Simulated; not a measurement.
For CdTe (P3₁21, No. 152; start mp-1492; another space group than a measured phase of this formula), LDA (PAW) gives:

```
Item                   Result
---------------  ------------
bulk modulus         42.5 GPa
cohesive energy  2.69 eV/atom
band gap              0.08 eV
```

**Question.** What does r²SCAN (PAW) give for the same quantities?

**Answer.** 
- bulk modulus: 45.0 GPa (grows by 5.9 %)
- cohesive energy: 2.14 eV/atom (shrinks by 0.55 eV/atom)
- band gap: 0.60 eV (rises by 0.52 eV)

Changes are worked out from the printed values.

Unless a cell is named, each level is at its own relaxed cell (LDA 29.24, r²SCAN 31.44 Å³/atom).

Levels without +SOC leave out spin–orbit coupling, which shifts energies and cells of such heavy elements.

Levels without +SOC have no spin–orbit coupling; where heavier elements are present it shifts gaps, mostly down, and can invert bands. Density-functional gaps are differences of (generalised) Kohn–Sham levels.

Caveats: the bulk modulus is −V dP/dV from two relaxed cells at ±2 % in volume (LDA, r²SCAN); under LDA the atoms shift within the cell on compression (Cd's free coordinate goes from 0.500 in the larger cell to 0.456 in the smaller), which softens LDA's bulk modulus, while under r²SCAN it stays at 0.500, so the two moduli don't compare the stiffness of one structure; the relaxation could not lower the start's symmetry, so the cell can be a saddle point above a distorted one (LDA, r²SCAN). The program's density-functional and Hartree–Fock values are scalar-relativistic unless marked +SOC, with PAW data made under PBE.

A start named mp-… is a Materials Project structure, which can be a computed phase never made.

The program is an electronic-structure code.
